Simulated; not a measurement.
For V$_{2}$CAs (P6_3/mmc), PBEsol, DFPT electron-phonon coupling, linearised Boltzmann equation gives a transport coupling λ_tr = 0.483 and a Drude plasma energy ħω_p = 3.87 eV along x (a = (3.07, 0.00, 0.00) Å; b = (-1.54, 2.66, 0.00) Å; c = (0.00, 0.00, 11.28) Å).

**Question.** Estimate the resistivity at 300 K from the high-temperature formula ρ = 2π λ_tr k_B T / (ħ ε₀ ω_p²), and say how the full Boltzmann solution compares.

**Answer.** The scattering rate is 1/τ = 2π λ_tr k_B T/ħ = 1.19e14 s⁻¹ and ω_p = 5.88e15 s⁻¹, so ρ ≈ 38.9 μΩ·cm. The Boltzmann solution gives 33.2 μΩ·cm, 0.85 times the estimate; it lies lower because k_BT is not large against the phonon energies and the solution lets the distribution adjust.

A metal at this level (no band gap). Only scattering by harmonic phonons is included (no impurities, grain boundaries, electron-electron scattering or thermal expansion). Spin-orbit coupling is left out. Halving the electron mesh (32x32x8) moves the resistivity by up to 2 % at 300 K, the coupling by up to 3 %. Smearing 0.20 eV; phonons on a 5x5x2 q mesh, which this run doesn't test.

Computed structure with no diffraction record at hand here (it may be known, metastable or hypothetical): V2CAs (P6_3/mmc). Treated as nonmagnetic (a ferromagnetic start lost its moment, other orders weren't tried): V2CAs (P6_3/mmc).
